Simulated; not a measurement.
For HfPt (Cmcm, No. 63; cell taken from a computed entry), LDA (PAW) gives:

| Item | Value |
|---|---|
| bulk modulus | 199 GPa |
| cohesive energy | 8.45 eV/atom |

**Question.** What does r²SCAN (PAW) give for the same quantities?

**Answer.** 
- bulk modulus: 186 GPa (drops by 6.5 %)
- cohesive energy: 7.24 eV/atom (shrinks by 1.21 eV/atom)

Changes are worked out from the printed values.

Unless a cell is named, each level is at its own relaxed cell (LDA 17.89, r²SCAN 18.65 Å³/atom).

Levels without +SOC leave out spin–orbit coupling, which shifts energies and cells of such heavy elements.

The crystal itself was run without spin with LDA, r²SCAN; a magnetic state was not tried in these runs. The cohesive energies refer to free atoms in unlike states: the Pt atom was started with a moment of 2 μB with LDA but with none (closed-shell) with r²SCAN, while the real atom's ground state is a triplet. Part of the change in cohesive energy can come from this.

Caveats: the bulk modulus is −V dP/dV from two relaxed cells at ±2 % in volume (LDA, r²SCAN); the relaxation could not lower the start's symmetry, so the cell can be a saddle point above a distorted one (LDA, r²SCAN). The program's density-functional and Hartree–Fock values are scalar-relativistic unless marked +SOC, with PAW data made under PBE.
